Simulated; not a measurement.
## A computed series for VN: alloy series

The parent structure is VN in the rock salt structure (space group Fm-3m, No. 225; a = 4.1168 Å).

The other end (x = 1) is NbN in the rock salt structure (space group Fm-3m, No. 225): 10.80 Å³/atom, gap zero.

Nb replaces a fraction x of V; each row is one arrangement (x, atoms in the cell, starting space group or random), fully relaxed.

Level of theory: PBE (plane waves to 420 eV, PAW, spin-orbit coupling left out).

Notes on the quantities. mixing energy: to 0.01 eV only: unlike meshes or grids; deviation of the volume from the linear: Vegard-type) interpolation.

```tsv
change	shortest interatomic distance	mixing energy	deviation of the volume from the linear
base	2.058 Å	–	–
x(Nb) = 0.25, 8 atoms, Pmmm	2.038 Å	+0.02 eV/atom	+1.4 %
x(Nb) = 0.25, 8 atoms, R-3m	2.068 Å	+0.02 eV/atom	+0.1 %
x(Nb) = 0.25, 8 atoms, P4/mmm	?	+0.03 eV/atom	+1.5 %
x(Nb) = 0.5, 8 atoms, Pmmn	2.096 Å	+0.02 eV/atom	?
x(Nb) = 0.75, 8 atoms, R-3m	2.106 Å	+0.02 eV/atom	+0.2 %
```

Q: Complete the table.

A: 
- x(Nb) = 0.25, 8 atoms, P4/mmm, shortest interatomic distance: 2.000 Å
- x(Nb) = 0.5, 8 atoms, Pmmn, deviation of the volume from the linear: +0.6 %

Other magnetic orders, which the real material may have, were not ruled out. These are small ordered cells, not random alloys; other orderings at the same x differ. Stability against distortions was not tested. Starting moments died away, wholly or in part, for x(Nb) = 0.25, 8 atoms, Pmmm, the base, x(Nb) = 0.25, 8 atoms, R-3m and x(Nb) = 0.25, 8 atoms, P4/mmm and more; another magnetic solution may exist. Spin-polarised in the final run: x(Nb) = 0.25 in the Pmmm and P4/mmm cells; the other runs are not.

The program is a quantum-chemistry and plane-wave code.
